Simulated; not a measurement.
Consider interstitial H in orthorhombic SrSnO3, charge state +1. The step: H moves alone to another site; the atom moves 1.43 Å along (0.08, 0.16, 0.08) of the unit cell; the moving atom starts with neighbours O at 0.99, O at 2.02 Å and ends with O at 0.99, O at 1.94 Å. DFT values are from the program (plane-wave PAW, 420 eV unless said) in a cell of 80 host sites, spin-restricted, static, with no finite-size correction. The charge state is imposed; whether it is stable for some Fermi level was not computed. Sites that were not tried may lie lower. For the PBE band: the saddle point's order was not checked.

```json
[
 {"Level": "CHGNet universal potential (has no charge state), its own band", "Forward barrier (eV)": "0.48", "Cost of the band or of the saddle's single point": "-"},
 {"Level": "PBE, one k-point at (0.250, 0.250, 0.250), band relaxed", "Forward barrier (eV)": "0.47", "Cost of the band or of the saddle's single point": "very roughly 80 core-minutes"},
 {"Level": "PBE, a 2×2×2 k-point mesh shifted by half a step, same geometries", "Forward barrier (eV)": "0.47", "Cost of the band or of the saddle's single point": "roughly 6 core-minutes"},
 {"Level": "r2SCAN at 500 eV, one k-point at (0.250, 0.250, 0.250), same geometries", "Forward barrier (eV)": "0.50", "Cost of the band or of the saddle's single point": "roughly 3 core-minutes"}
]
```

The program is a code for electronic structure.
